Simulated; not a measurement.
## TaCo3: uniaxial strain ε_xx = −1.25 %

Start from TaCo3 in the Cu3Au type structure (space group Pm-3m, No. 221; a = 3.5906 Å; not spin-polarised; relaxed with 0.1 eV smearing). Axes: x, y, z lie along the cube axes.

Now apply this change: the cell is compressed by 1.25 % along x with no lateral relaxation; the atoms relax in the strained cell.

Computed with plane-wave PAW DFT at the PBEsol level (unnamed code 420 eV), spin-orbit coupling left out. Settings: 16×16×16 k-points, 0.1 eV Fermi–Dirac smearing.

```json
[
 {"quantity": "volume per atom", "base": "11.57 Å³", "changed": "11.43 Å³", "shift": "-0.14 Å³"},
 {"quantity": "space group", "base": "Pm-3m (No. 221)", "changed": "P4/mmm (No. 123)", "shift": "–"},
 {"quantity": "shortest interatomic distance", "base": "2.539 Å", "changed": "2.523 Å", "shift": "-0.016 Å"},
 {"quantity": "energy relative to the base (free energy F)", "base": "0 meV/atom", "changed": "+2.4 meV/atom", "shift": "+2.4 meV/atom"},
 {"quantity": "band gap", "base": "zero", "changed": "zero", "shift": "–"},
 {"quantity": "stress (xx, yy, zz, yz, xz, xy; compression positive)", "base": "–", "changed": "(5.3, 2.7, 2.7, 0.0, 0.0, 0.0) GPa", "shift": "–"}
]
```

Final structure:

```xyz
4
Lattice="3.5458 0.0000 0.0000 0.0000 3.5906 0.0000 0.0000 0.0000 3.5906" Properties=species:S:1:pos:R:3 pbc="T T T"
Ta     0.0000     0.0000     0.0000
Co     0.0000     1.7953     1.7953
Co     1.7729     0.0000     1.7953
Co     1.7729     1.7953     0.0000
```

Whether these cells are dynamically stable was not tested. Starting moments died away, wholly or in part, for the base; another magnetic solution may exist. All final runs are without spin polarisation.
